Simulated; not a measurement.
## A computed series for MoSi2: element substitutions

Consider MoSi₂ (space group I4/mmm, No. 139).

```yaml
crystal:
  lattice:
    - [-1.59521, 1.59521, 3.91055]
    - [1.59521, -1.59521, 3.91055]
    - [1.59521, 1.59521, -3.91055]
  atoms:
    - { symbol: Mo, position: [0.00000, 0.00000, 0.00000] }
    - { symbol: Si, position: [0.33508, 0.33508, 0.00000] }
    - { symbol: Si, position: [0.66492, 0.66492, 0.00000] }
```

Each row replaces one element on all its sites; cell and atoms are relaxed.

Calculations: PBEsol (PAW, no spin-orbit coupling), earlier PAW set.

```csv
variant,shortest interatomic distance,c/a ratio
base,2.580 Å,2.451
Si → P,2.585 Å,2.455
Mo → C,[?],[?]
Mo → S,2.672 Å,[?]
```

Problem. Complete the table.

Solution. 
- Mo → C, shortest interatomic distance: 2.230 Å
- Mo → C, c/a ratio: 3.233
- Mo → S, c/a ratio: 2.832

No phonon test of stability was made. As relaxed here, MoP2, Si2C and Si2S are hypothetical phases, not in the database extracts checked. The final runs are not spin-polarised. Si2C changed shape or symmetry markedly on relaxing and may have left the parent's structure type. MoP2 has a high density of states at the Fermi level and may be magnetic at this level.
